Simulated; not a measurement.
## Short convergence ladders for a (100) slab of HfB2 (cut from a parent of space group no. 191; 9 atoms in the cell)

```xyz
9
Lattice="3.1494 0.0000 0.0000 0.0000 3.4904 0.0000 0.0000 0.0000 21.2733" Properties=species:S:1:pos:R:3 pbc="T T T"
Hf     0.7874     0.0000     7.9092
B      2.3621     1.7452     7.0000
B      2.3621     1.7452     8.8183
Hf     2.3621     0.0000    10.6367
B      0.7874     1.7452     9.7275
B      0.7874     1.7452    11.5458
Hf     0.7874     0.0000    13.3641
B      2.3621     1.7452    12.4550
B      2.3621     1.7452    14.2733
```

Base method: PBE, PAW files (plane waves).

Base settings: basis.ecutwfc = 420 eV; kpoints.mp_grid.grid = 10 9 1; hamiltonian.xc = pbe; hamiltonian.pseudopotentials = {kind: paw} (the program's default PAW files); scf.occupations.method = gaussian; scf.occupations.width = 0.1 eV.

The count of work is k-points × plane waves × bands × iterations; it is no time. Core times come from one kind of shared machine, to one figure; runs under 30 s give none.

**The vacuum**

The mesh stays at the base's, so the ladder's end is converged at best in this setting alone.

Only quantities that move along the ladder and can be compared are tabulated.

```tsv
vacuum between outermost atoms (Å)	free energy less the last step's (meV/atom)	largest difference of a force vector from the last step's (eV/Å)	count of work / last
3.0	-16.75	0.523	0.27
4.0	-5.60	0.108	0.30
5.0	-1.77	0.016	0.33
6.0	-0.58	0.006	0.36
7.0	-0.17	0.002	0.38
8.0	-0.05	0.001	0.41
10.0	-0.01	0.000	0.46
12.0	0.00	0.000	0.52
14.0	-0.01	0.000	0.57
17.0	-0.01	0.000	0.65
20.0	0.00	0.000	0.73
25.0	0.00	0.000	0.87
30.0	0.00	0.000	1.0
```

Smallest vacuum between outermost atoms (Å) that holds the forces within 0.005 eV/Å of the last step, with all finer ones: 7.0, at 0.38 of the last step's count of work; the step before is off by 0.006 eV/Å.

Smallest vacuum between outermost atoms (Å) that holds the free energy within 1 meV/atom of the last step, with all finer ones: 6.0, at 0.36 of the last step's count of work; the step before is off by 1.8 meV/atom.

**The depth of the slab**

On a (100) slab of HfB2 (cut from a parent of space group no. 191; 3 atoms in the cell), and deeper slabs.

Surface energy = (E_slab − N e_bulk)/2A, with e_bulk from the bulk crystal on its finest mesh (610 k-points); errors per atom of slab and bulk, whose meshes differ, grow with N.

The mesh stays at the base's, so the ladder's end is converged at best in this setting alone.

Only quantities that move along the ladder and can be compared are tabulated.

| atoms | unrelaxed surface energy (J/m²) | count of work / last | core time / last (rough) |
|---|---|---|---|
| 3 | 4.345 | 0.033 | – |
| 6 | 4.568 | 0.085 | – |
| 9 | 4.473 | 0.14 | – |
| 12 | 4.456 | 0.24 | 0.2 |
| 15 | 4.453 | 0.33 | 0.3 |
| 18 | 4.447 | 0.44 | 0.3 |
| 21 | 4.431 | 0.56 | 0.5 |
| 27 | 4.431 | 0.84 | 1 |
| 30 | 4.427 | 1.0 | 1 |

Smallest size that holds the unrelaxed surface energy within 0.1 J/m² of the last step, with all finer ones: 9, at 0.14 of the last step's count of work; the step before is off by 0.14 J/m².

On the base run: the starting cell has typed, rounded lattice constants, without a prior relaxation at this level. The slab is cut from that crystal, and its faces are unrelaxed. Its lattice was rescaled by up to half a per cent. Spin polarisation is off, though cut faces can carry moments; the slab shows no gap. In the base run, forces exceed 1 eV/Å.

Keys are those of the program.
